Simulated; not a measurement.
Base system: ZrN in the rock salt structure (space group Fm-3m, No. 225; a = 4.552 Å). Axes: x, y, z lie along the cube axes.

Computed with PBEsol, scalar-relativistic without spin-orbit coupling.

Strains are applied to the cell and any free atomic positions relax; under biaxial strain the out-of-plane vector relaxes too.

One change was made to it. Results:

The pressure (mean of the normal stresses, compression positive) goes from zero to -5.2 GPa; the energy goes up by 17 meV/atom.

Question: Name the change that was made.
A) isotropic strain +1.47 %
B) uniaxial strain ε_xx = +0.51 %
C) biaxial strain +0.84 %, plane normal [001], relaxed out of plane
D) strain tensor (xx, yy, zz, yz, xz, xy) = (−0.52, +0.13, +2.65, +0.27, +1.48, +0.25) %
E) strain tensor (xx, yy, zz, yz, xz, xy) = (+0.08, +1.04, −0.33, +1.07, +0.88, +0.17) %

Answer: D, strain tensor (xx, yy, zz, yz, xz, xy) = (−0.52, +0.13, +2.65, +0.27, +1.48, +0.25) %. For comparison, the pressure in the other runs: strain tensor (xx, yy, zz, yz, xz, xy) = (+0.08, +1.04, −0.33, +1.07, +0.88, +0.17) % gives -1.9 GPa; uniaxial strain ε_xx = +0.51 % gives -1.3 GPa; isotropic strain +1.47 % gives -10.7 GPa; biaxial strain +0.84 %, plane normal [001], relaxed out of plane gives -3.4 GPa.

Without a gap, meshes like the base's 18×18×18 leave anisotropic stresses uncertain by several tenths of a GPa, and small strain energies with them. No phonon test of stability was made. The final runs are not spin-polarised. An odd electron count without spin: ZrN.
